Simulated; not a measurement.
End structure of the (10-10) surface of 2H silicon carbide (a metastable polymorph) in its 1x1 cell (cut with top plane C + Si, bottom plane C + Si), relaxed from an ideal cut (the real face may reconstruct), outermost plane spacing 0.89 Å in the ideal cut:

```
CELL_PARAMETERS angstrom
      3.09217     0.00000     0.00000
      0.00000     5.07395     0.00000
      0.00000     0.00000    28.00000
ATOMIC_POSITIONS crystal
  C  0.50000 0.36351 0.29613
  Si 0.50000 0.02247 0.30179
  C  0.00000 0.86407 0.32338
  Si 0.00000 0.48997 0.32226
  C  0.00000 0.37832 0.38866
  Si 0.00000 0.00474 0.38902
  C  0.50000 0.87671 0.42000
  Si 0.50000 0.49986 0.42015
  C  0.50000 0.37791 0.48437
  Si 0.50000 0.00245 0.48407
  C  0.00000 0.87791 0.51563
  Si 0.00000 0.50245 0.51593
  C  0.00000 0.37671 0.58000
  Si 0.00000 0.99986 0.57985
  C  0.50000 0.87832 0.61134
  Si 0.50000 0.50474 0.61098
  C  0.50000 0.36407 0.67662
  Si 0.50000 0.98997 0.67774
  C  0.00000 0.86351 0.70387
  Si 0.00000 0.52247 0.69821
```

Slab: 20 atoms, C10Si10, 11.6 Å thick at the start; k 8x5x1, smearing 0.025 eV, dipole-corrected; single point; on the structure that PBE left under its start's symmetry; no spin, no spin-orbit, no U.

Question: What surface energy (mean of both faces) does r2SCAN, at the PBE geometry run with an electronic-structure code give?

Answer: 2.55 J/m²

Question: What ionisation potential (bulk valence edge below the top vacuum level) does r2SCAN, at the PBE geometry give?

Answer: 5.82 eV

Question: What is the computed electron affinity (the ionisation potential less the bulk band gap) (r2SCAN, at the PBE geometry)?

Answer: 3.14 eV
